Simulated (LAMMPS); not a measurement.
Si (diamond structure) at 100 K and zero pressure, started from the crystal, with several potentials, in cells of their own sizes.

The levels:
- MEAM AlSiMgCuFe.meam: classical MD, pair style meam, file AlSiMgCuFe.meam (LAMMPS); Jelinek, Groh, Horstemeyer, Houze, Kim, Wagner, Moitra and Baskes, Phys Rev B, 85, 245102 (2012)
- MEAM Si_1.meam.spline: classical MD, pair style meam/spline, file Si_1.meam.spline (LAMMPS); Lenosky, Sadigh, Alonso, Bulatov, de la Rubia, Kim, Voter and Kress, Modell Simul Mater Sci Eng, 8, 825 (2000)
- MEAM Si_2.meam.spline: classical MD, pair style meam/spline, file Si_2.meam.spline (LAMMPS); Du, Lenosky, Hennig, Goedecker, Wilkins, Phys Stat Sol, 248, 2050 (2011)
- MEAM library.meam-Si: classical MD, pair style meam, file library.meam (library.meam-Si) (LAMMPS); Baskes, Phys Rev B, 46, 2727-2742 (1992)
- SNAP Si_Zuo_JPCA2020.quadratic.snap: MD with a machine-learned potential, pair style snap, file Si_Zuo_JPCA2020.quadratic.snap (LAMMPS); Y. Zuo, C. Chen, X, Li, Z. Deng, Y. Chen, J. Behler, G. Csányi, A. V. Shapeev, A. P. Thompson, M. A. Wood, S. P. Ong, "Performance and Cost Assessment of Machine Learning Interatomic Potentials" J. Phys. Chem. A 124, 4, 731-745 (2020)
- SNAP Si_Zuo_JPCA2020.snap: MD with a machine-learned potential, pair style snap, file Si_Zuo_JPCA2020.snap (LAMMPS); Y. Zuo, C. Chen, X, Li, Z. Deng, Y. Chen, J. Behler, G. Csányi, A. V. Shapeev, A. P. Thompson, M. A. Wood, S. P. Ong, "Performance and Cost Assessment of Machine Learning Interatomic Potentials" J. Phys. Chem. A 124, 4, 731-745 (2020)
- Si.edip: classical MD, pair style edip, file Si.edip (LAMMPS); Justo, Bazant, Kaxiras, Bulatov and Yip, Phys Rev B, 58, 2539 (1998)
- Si.sw: classical MD, pair style sw, file Si.sw (LAMMPS); Stillinger and Weber,  Phys Rev B, 31, 5262, (1985)
- Si.tersoff: classical MD, pair style tersoff, file Si.tersoff (LAMMPS); Tersoff, Phys Rev B, 37, 6991 (1988)
- Si.tersoff.mod: classical MD, pair style tersoff/mod, file Si.tersoff.mod (LAMMPS); Kumagai, Izumi, Hara and Sakai, Comp Mat Sci, 39, 457 (2007)
- Si.tersoff.modc: classical MD, pair style tersoff/mod/c, file Si.tersoff.modc (LAMMPS)
- SiCGe.tersoff-Si(D)-Ge: classical MD, pair style tersoff, file SiCGe.tersoff (SiCGe.tersoff-Si(D)-Ge) (LAMMPS); Tersoff, Phys Rev B, 39, 5566 (1989)
- SiC_1994.tersoff: classical MD, pair style tersoff, file SiC_1994.tersoff (LAMMPS); Tersoff, Phys Rev B, 49, 16349 (1994)
- SiC_Erhart-Albe.tersoff: classical MD, pair style tersoff, file SiC_Erhart-Albe.tersoff (LAMMPS); Erhart and Albe, Phys Rev B, 71, 035211 (2005)

| potential | state | volume | first peak of g(r) | coordination number | mean phonon frequency | rough cost (ms per atom and simulated ps) |
|---|---|---|---|---|---|---|
| Si.edip | crystal; no diffusion seen in 30 ps | 20.0290 ± 0.0001 Å³/atom | 2.35 Å, height 14.7 | 4.00 (counted to 3.06 Å) | 11.9 THz | 0.3 to 1 |
| MEAM AlSiMgCuFe.meam | crystal; no diffusion seen in 30 ps | 20.1025 ± 0.0002 Å³/atom | 2.35 Å, height 16.8 | 4.00 (counted to 3.06 Å) | 15.8 THz | 3 to 10 |
| MEAM Si_1.meam.spline | crystal; no diffusion seen in 30 ps | 19.9483 ± 0.0004 Å³/atom | 2.34 Å, height 13.7 | 4.00 (counted to 3.02 Å) | 10.1 THz | 3 to 10 |
| MEAM Si_2.meam.spline | crystal; no diffusion seen in 30 ps | 19.9883 ± 0.0005 Å³/atom | 2.35 Å, height 13.6 | 4.00 (counted to 3.06 Å) | 10.2 THz | 10 to 30 |
| MEAM library.meam-Si | crystal; no diffusion seen in 30 ps | 20.0897 ± 0.0001 Å³/atom | 2.35 Å, height 16.5 | 4.00 (counted to 3.06 Å) | 14.4 THz | 3 to 10 |
| SNAP Si_Zuo_JPCA2020.quadratic.snap | crystal; no diffusion seen in 9.0 ps | 20.4243 ± 0.0003 Å³/atom | 2.37 Å, height 12.5 | 4.00 (counted to 3.10 Å) | 9.7 THz | 300 to 1000 |
| SNAP Si_Zuo_JPCA2020.snap | crystal; no diffusion seen in 9.0 ps | 20.5174 ± 0.0006 Å³/atom | 2.37 Å, height 12.9 | 4.00 (counted to 3.10 Å) | 9.5 THz | 100 to 300 |
| Si.sw | crystal; no diffusion seen in 30 ps | 20.0473 ± 0.0001 Å³/atom | 2.35 Å, height 14.4 | 4.00 (counted to 3.06 Å) | 11.5 THz | 0.3 to 1 |
| Si.tersoff | crystal; no diffusion seen in 30 ps | 20.0124 ± 0.0004 Å³/atom | 2.35 Å, height 13.8 | 4.00 (counted to 2.98 Å) | 10.0 THz | 1 to 3 |
| Si.tersoff.mod | crystal; no diffusion seen in 30 ps | 20.0418 ± 0.0001 Å³/atom | 2.35 Å, height 14.8 | 4.00 (counted to 3.06 Å) | 11.8 THz | 1 to 3 |
| Si.tersoff.modc | crystal; no diffusion seen in 30 ps | 20.0939 ± 0.0001 Å³/atom | 2.35 Å, height 14.3 | 4.00 (counted to 3.06 Å) | 11.9 THz | 1 to 3 |
| SiCGe.tersoff-Si(D)-Ge | crystal; no diffusion seen in 30 ps | 20.0737 ± 0.0001 Å³/atom | 2.35 Å, height 13.8 | 4.00 (counted to 3.10 Å) | 10.9 THz | 0.3 to 1 |
| SiC_1994.tersoff | crystal; no diffusion seen in 30 ps | 20.0731 ± 0.0001 Å³/atom | 2.35 Å, height 13.9 | 4.00 (counted to 3.10 Å) | 10.8 THz | 1 to 3 |
| SiC_Erhart-Albe.tersoff | crystal; no diffusion seen in 30 ps | 20.0380 ± 0.0001 Å³/atom | 2.35 Å, height 14.9 | 4.00 (counted to 3.06 Å) | 11.8 THz | 1 to 3 |

Costs are rough: whole-run CPU time with set-up and analysis, from shared machines, in bands a factor of about three wide.

Caution: the potential MEAM library.meam-Si is a first-neighbour MEAM set with a 4 Å cutoff, used here without a parameter file and away from the static properties it was fitted to.

States go by the mean squared displacement: a species diffuses where it passes 1.5 Å², still rises and gives D over 1e-6 cm²/s; a crystal has left its structure where atoms lie 0.35 Å off their sites on average or a cubic box changes its shape by 3 %, or the axial ratios of another lie 8 % off the starting cell's, which the potential's own relaxation can also do.

The nuclei move classically in all these runs. At 100 K, far below silicon's Debye temperature, this leaves out zero-point motion, which would make the first peak of g(r) clearly lower and broader.

The ± values are statistical; the model's systematic error is not in them.
